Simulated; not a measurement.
**Input and output of a self-consistent single point for CaGa2 (P6/mmm, 3 atoms in the cell) (unnamed code)**

Computed with PBEsol, PAW files made with PBE (plane waves; the unnamed code).

Input:

Unnamed-code input:
```yaml
crystal:
  lattice:
    - [4.238860, 0.000000, 0.000000]
    - [-2.119430, 3.670960, 0.000000]
    - [0.000000, 0.000000, 4.416410]
  atoms:
    - { symbol: Ca, position: [0.000000, 0.000000, 0.000000] }
    - { symbol: Ga, position: [0.333333, 0.666667, 0.500000] }
    - { symbol: Ga, position: [0.666667, 0.333333, 0.500000] }
basis:
  ecutwfc: 420.0
kpoints:
  mp_grid:
    grid: [7, 7, 6]
hamiltonian:
  xc: pbesol
  pseudopotentials:
    paw: { folder: ./paw }
    kind: paw
scf:
  occupations:
    method: fermi_dirac
    width: 0.1
output:
  forces: true
  eigenvalues: true
  stress: true
```

Log, with long lists cut:

```
WARN the atoms were moved onto the symmetric positions of the space group found under crystal.symmetry.tolerance 1.0e-5 (fractional …
WARN dft: RAYON_NUM_THREADS=1 ignored (pool sized by the plan → 1); use --threads N
Pseudopotentials: kind: paw
Pseudopotential: Ca, paw, valence charge 10
Pseudopotential: Ga, paw, valence charge 13
Crystal: 3 atoms, lattice volume = 68.722 Å³
Basis set: ecut = 420 eV, 1317 PW (Γ), exchange–correlation on 60×60×60 points (8 copies of the dense FFT grid, shifted against one another)
Bands: 22, of which v1, the nominal top of the filled ones, is band 18 counted from 1 (17 counted from 0)
Symmetry: 24 space group operations
Space group: P6/mmm (ITA 191), of the structure as read, at distance tolerance 4.1e-5 Å
k-points: 32 of 294
PAW frozen core: Ca, regenerated for the run's functional, and the local potential with it
PAW frozen core: Ga, regenerated for the run's functional, and the local potential with it
Initial density: superposition of atomic densities (chi_scale 0.1, normalization cell, long waves kept (reshape's long-wave potential 0.00 eV rms))
Initial wavefunctions: pseudopotential atomic-orbital guess
Eigensolver: davidson
Functional: x = pbesol(κ = 0.804, μ = 0.12345679012345678), c = pbesol(β = 0.046)
SCF iter   1: F=—  HF=-9282.233446 eV  |F-HF|=—  |Δ(HF+E_count)|=         —  Δρ=4.20e-2  dr2=1.73e0  ethr=3.10e-3  ⟨swp⟩=6.6  Hψ=3421  notcnv=0
all-band conjugate gradients solve this SCF's bands
preconditioner: auto → Kerker (q_TF=auto, 2.450 Å⁻¹)
SCF iter   2: F=—  HF=-9281.743038 eV  |F-HF|=—  |Δ(HF+E_count)|=   4.90e-1  Δρ=2.20e-2  dr2=3.08e-1  ethr=3.10e-3  ⟨swp⟩=2.4  Hψ=1553  notcnv=0
SCF iter   3: F=—  HF=-9281.687040 eV  |F-HF|=—  |Δ(HF+E_count)|=   5.60e-2  Δρ=1.14e-2  dr2=1.01e-1  ethr=8.56e-4  ⟨swp⟩=2.5  Hψ=1329  notcnv=0
SCF iter   4: F=—  HF=-9281.678747 eV  |F-HF|=—  |Δ(HF+E_count)|=   8.29e-3  Δρ=3.83e-3  dr2=5.74e-3  ethr=2.79e-4  ⟨swp⟩=2.7  Hψ=1310  notcnv=0
SCF iter   5: F=—  HF=-9281.679624 eV  |F-HF|=—  |Δ(HF+E_count)|=   8.77e-4  Δρ=8.59e-4  dr2=6.67e-4  ethr=1.60e-5  ⟨swp⟩=2.8  Hψ=1297  notcnv=0
SCF iter   6: F=—  HF=-9281.679557 eV  |F-HF|=—  |Δ(HF+E_count)|=   6.70e-5  Δρ=2.63e-4  dr2=5.68e-5  ethr=1.85e-6  ⟨swp⟩=2.0  Hψ=1154  notcnv=0
SCF iter   7: F=—  HF=-9281.679540 eV  |F-HF|=—  |Δ(HF+E_count)|=   1.73e-5  Δρ=5.26e-5  dr2=1.81e-6  ethr=1.58e-7  ⟨swp⟩=2.0  Hψ=1244  notcnv=0
SCF iter   8: F=—  HF=-9281.679541 eV  |F-HF|=—  |Δ(HF+E_count)|=   8.44e-7  Δρ=1.44e-5  dr2=1.05e-7  ethr=5.03e-9  ⟨swp⟩=2.0  Hψ=1257  notcnv=0
SCF iter   9: F=-9281.679541 eV  HF=-9281.679541 eV  |F-HF|=4.40e-10  |Δ(HF+E_count)|=   3.69e-8  Δρ=2.54e-6  dr2=5.22e-9  ethr=2.78e-10  ⟨swp⟩=5.7  Hψ=2907  notcnv=0
SCF 1 converged in 9 iterations: F = -9281.679541 eV  dr2 = 5.22e-9
SCF converged after 9 iterations
Free energy (F): -9281.679541 eV
Harris-Foulkes:  -9281.679541 eV  (|F-HF|=4.40e-10)
Internal energy: -9281.627710 eV  (E = F + TS)
E sigma→0 (E₀):  -9281.653625 eV
Entropy (-TS):   -0.051831 eV (-17.277 meV/atom)
Fermi energy:    8.058478 eV
--- Per-component energies (eV) ---
  E_band       = -242.510756
  E_kinetic    = 478.058421
  E_local      = -3809.840395  (includes V_loc(G=0)·N_el)
  E_nonlocal   = -96.556348
  E_hartree    = 2167.355533
  E_xc         = -253.306712
  E_vxc        = -271.337189  (∫ρ·V_xc dr)
  E_paw        = -4742.453182  (= ΣΔE_a)
  E_vpaw       = -877.547080  (= ΣTr[D̂ρ^β])
  E_aug_tail   = -0.000412  (compensation charges beyond the density's cutoff)
  E_ewald      = -3026.729368
  E_core_change = 1.844753  (= ΣΔE_core)
  E_smearing   = -0.051831  (= −TS)
  E_closure    = -0.000000  (closes the sum)
  Σ components = -9281.679541   (vs F -9281.679541, Δ=0.00e0)
--- Forces (eV/Å), atoms counted from 1 ---
  atom   1  Ca     0.00000000     0.00000000     0.00000000
   [... zero for the other atoms too ...]
  max |Σ_I F_I| component: 6.94e-18 eV/Å
--- Stress (GPa, compression-positive) ---
       -0.876353      -0.000000       0.000000
        0.000000      -0.876353       0.000000
        0.000000       0.000000      -1.566558
  P = ⅓ Tr σ = -1.1064 GPa (-11.064 kbar)
  The stress holds the Pulay correction. Without it, at fixed plane waves, as pw.x and ABINIT print it: P = -1.1234 GPa
--- Band table (eV; the first three rows and the last of 32) ---
  k-point 0: bands = ["-32.8405", "-13.9442", "-13.9062", "-13.9062", "-6.6500", "-6.5454", "-6.5454", "-6.5240", "-6.5240", "-6.3582", "-6.3582", "-6.2712", "-6.2712", "-6.2366", "-1.2601", "7.4739", "8.1363", "8.1363", "8.8024", "9.4418", [...]
  k-point 1: bands = ["-32.8403", "-13.9527", "-13.9056", "-13.9056", "-6.6481", "-6.5453", "-6.5453", "-6.5252", "-6.5252", "-6.3590", "-6.3590", "-6.2706", "-6.2706", "-6.2348", "-1.1217", "6.1548", "8.2991", "8.2991", "9.5780", "10.0058", [...]
  k-point 2: bands = ["-32.8397", "-13.9694", "-13.9045", "-13.9045", "-6.6442", "-6.5451", "-6.5451", "-6.5276", "-6.5276", "-6.3607", "-6.3607", "-6.2695", "-6.2695", "-6.2310", "-0.8024", "4.7587", "8.7278", "8.7278", "9.9187", "10.3184", [...]
  k-point 31: bands = ["-32.8360", "-13.9629", "-13.9463", "-13.9330", "-6.8045", "-6.6334", "-6.6075", "-6.5765", "-6.4346", "-6.3767", "-6.2558", "-6.2332", "-6.2301", "-6.0434", "1.4701", "2.6581", "5.5142", "6.7477", "7.5656", "11.1822", [...]
```

The run converged in 9 iterations.

The starting cell comes from a database of computed structures (which also holds hypothetical and non-ambient phases and stackings), without a prior relaxation at this level. The unnamed code's pressure includes its estimate of the finite-basis (Pulay) stress.
